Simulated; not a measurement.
The reference is AgI (space group P6_3mc, No. 186; a = 4.435 Å, c = 14.611 Å; layered, stacked along the Cartesian z axis).

Levels (PAW): PBE-D3(BJ) (420 eV, no spin-orbit coupling); HSE06 (420 eV, spin-orbit coupling left out).

The geometry is relaxed with PBE-D3(BJ).

| Property | Value |
|---|---|
| PBE-D3(BJ) lowest conduction level above the VBM at special points | Γ 1.45 eV; A 2.15 eV; M 2.61 eV |

Problem. How does going to HSE06 change the lowest conduction level above the VBM at special points?

Solution. The lowest conduction level above the VBM at special points becomes Γ 2.48 eV; A 3.19 eV; M 3.69 eV (PBE-D3(BJ): Γ 1.45 eV; A 2.15 eV; M 2.61 eV).

Single points use the geometry relaxed with PBE-D3(BJ). The levels and masses belong to the bands next to the band gap. No phonon test of stability was made.
